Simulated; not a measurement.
Consider ZnS in the zinc blende structure (space group F-43m, No. 216).

```
CELL_PARAMETERS angstrom
      0.00000     2.67826     2.67826
      2.67826     0.00000     2.67826
      2.67826     2.67826     0.00000
ATOMIC_POSITIONS crystal
  S  0.25000 0.25000 0.25000
  Zn 0.00000 0.00000 0.00000
```

Cartesian axes are those of the cell as printed.

All numbers come from plane-wave PAW DFT at the PBEsol level (unnamed code 420 eV), scalar-relativistic without spin-orbit coupling.

Strains are applied to the cell and any free atomic positions relax; under biaxial strain the out-of-plane vector relaxes too.

One change was made to it. Results:

The electron mass changes from 0.17 mₑ (at Γ) to 0.16 mₑ out of plane, 0.18 mₑ in plane (at Γ); the energy grows by 5.7 meV/atom; the valley order (the lowest conduction-band minima on the path, energy above the VBM, named in the base's zone) goes from Γ 2.09 eV; X along ⟨100⟩ 3.17 eV; L along ⟨111⟩ 3.24 eV to Γ 2.11 eV; X along [100] 3.03 eV; L along [1-11] 3.14 eV; L along [111] 3.45 eV.

Q: Which change produced these results?
A. tensor shear ε_xy = +0.46 %
B. biaxial strain −1.70 %, plane normal [111], relaxed out of plane
C. isotropic strain −2.27 %
D. uniaxial strain ε_zz = +0.65 %
E. uniaxial strain ε_yy = +2.46 %

A: B, biaxial strain −1.70 %, plane normal [111], relaxed out of plane. For comparison, the valley order in the other runs: isotropic strain −2.27 % gives Γ 2.39 eV; X along ⟨100⟩ 3.00 eV; L along ⟨111⟩ 3.35 eV; tensor shear ε_xy = +0.46 % gives Γ 2.06 eV; X along [001] 3.14 eV; X along [010] 3.15 eV; L along [1-11] 3.17 eV; uniaxial strain ε_yy = +2.46 % gives Γ 1.95 eV; L along [1-1-1] 3.15 eV; X along [001] 3.16 eV; X along [010] 3.28 eV; uniaxial strain ε_zz = +0.65 % gives Γ 2.05 eV; X along [010] 3.17 eV; X along [001] 3.20 eV; L along [111] 3.22 eV.

The levels and masses belong to the bands next to the band gap. Effective masses come from finite differences of ±0.01 Å⁻¹. Stability against distortions was not tested.
